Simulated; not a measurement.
# (Hf,Sn)O2: Hf7SnO16

A 24-atom cell of (Hf,Sn)O2 started in the polar orthorhombic (Pca2_1) structure, site fractions Hf 0.875, Sn 0.125, short-range order -0.14 among the nearest mixed sites of the first mixed sublattice (0 is random, a negative value favours unlike neighbours), space group P1 at the end.

All values below come from PBE (plane waves to 420 eV, PAW). Scalar-relativistic, without spin–orbit coupling. Its k-point mesh 4×2×4, Fermi–Dirac width 0.01 eV.

* **volume per atom**: 11.61 Å³
* **Hf–O bonds (within 1.22 times the sum of covalent radii)**: 2.177 Å on average, from 2.016 to 2.532 (49)
* **O–Sn bonds (within 1.22 times the sum of covalent radii)**: 2.108 Å on average, from 2.034 to 2.252 (6)
* **check of the structure type**: not passed: over a tenth of the atoms count other neighbours than the ideal type within 1.2 times their shortest bond (scaled by covalent radii), so no mixing enthalpy is given
* **PBE gap over the mesh and listed points off it**: 3.58 eV

```yaml
crystal:
  lattice:
    - [5.36565, -0.01118, 0.07245]
    - [-0.02161, 10.14336, -0.06262]
    - [0.06953, -0.03152, 5.12151]
  atoms:
    - { symbol: Hf, position: [0.53182, 0.37258, 0.26317] }
    - { symbol: Hf, position: [0.53657, 0.86936, 0.27226] }
    - { symbol: Hf, position: [0.96459, 0.36554, 0.75931] }
    - { symbol: Hf, position: [0.96830, 0.86371, 0.76790] }
    - { symbol: Hf, position: [0.46735, 0.13265, 0.76199] }
    - { symbol: Hf, position: [0.46800, 0.63391, 0.76107] }
    - { symbol: Sn, position: [0.05089, 0.12487, 0.28063] }
    - { symbol: Hf, position: [0.03548, 0.63022, 0.26679] }
    - { symbol: O, position: [0.86374, 0.47279, 0.10720] }
    - { symbol: O, position: [0.86443, 0.97144, 0.11569] }
    - { symbol: O, position: [0.64533, 0.47069, 0.60587] }
    - { symbol: O, position: [0.64328, 0.96730, 0.61883] }
    - { symbol: O, position: [0.14296, 0.02695, 0.62070] }
    - { symbol: O, position: [0.14446, 0.53000, 0.60793] }
    - { symbol: O, position: [0.37322, 0.03035, 0.11534] }
    - { symbol: O, position: [0.36288, 0.52966, 0.10428] }
    - { symbol: O, position: [0.28242, 0.26680, 0.51423] }
    - { symbol: O, position: [0.27853, 0.76636, 0.51353] }
    - { symbol: O, position: [0.19312, 0.25804, 0.00970] }
    - { symbol: O, position: [0.21782, 0.76430, 0.01274] }
    - { symbol: O, position: [0.68741, 0.25167, 0.98000] }
    - { symbol: O, position: [0.71732, 0.73694, 0.01224] }
    - { symbol: O, position: [0.78231, 0.23153, 0.48795] }
    - { symbol: O, position: [0.77777, 0.73236, 0.51264] }
```
